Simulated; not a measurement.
Start of a relaxation of silicene on silicene (facing atoms over hollows or bridges; silicene a predicted or substrate-bound sheet, here free):

```yaml
crystal:
  lattice:
    - [3.84708, 0.00000, 0.00000]
    - [-1.92354, 3.33167, 0.00000]
    - [0.00000, 0.00000, 22.23000]
  atoms:
    - { symbol: Si, position: [0.33333, 0.66667, 0.40486] }
    - { symbol: Si, position: [0.66667, 0.33333, 0.42465] }
    - { symbol: Si, position: [0.00000, 0.00000, 0.57535] }
    - { symbol: Si, position: [0.33333, 0.66667, 0.59514] }
```

These are PBE+D3(BJ) (plane waves to 420 eV, PAW) values and carry that method's errors. Scalar-relativistic, without spin–orbit coupling. Its k-point mesh 12×12×1, Fermi–Dirac width 0.05 eV. A dipole correction is on.

Held fixed: the whole cell; free forces relaxed under 0.012 eV/Å.

Q: What does it relax into, and how much energy is released?

A: The energy falls by 0.064 eV, and the end has space group P-3m1, which the start had and the run cannot lower; the largest move of an atom within the cell is 0.291 Å (Si2).

```yaml
crystal:
  lattice:
    - [3.84708, 0.00000, 0.00000]
    - [-1.92354, 3.33167, 0.00000]
    - [0.00000, 0.00000, 22.23000]
  atoms:
    - { symbol: Si, position: [0.33333, 0.66667, 0.41260] }
    - { symbol: Si, position: [0.66667, 0.33333, 0.43776] }
    - { symbol: Si, position: [0.00000, 0.00000, 0.56224] }
    - { symbol: Si, position: [0.33333, 0.66667, 0.58740] }
```
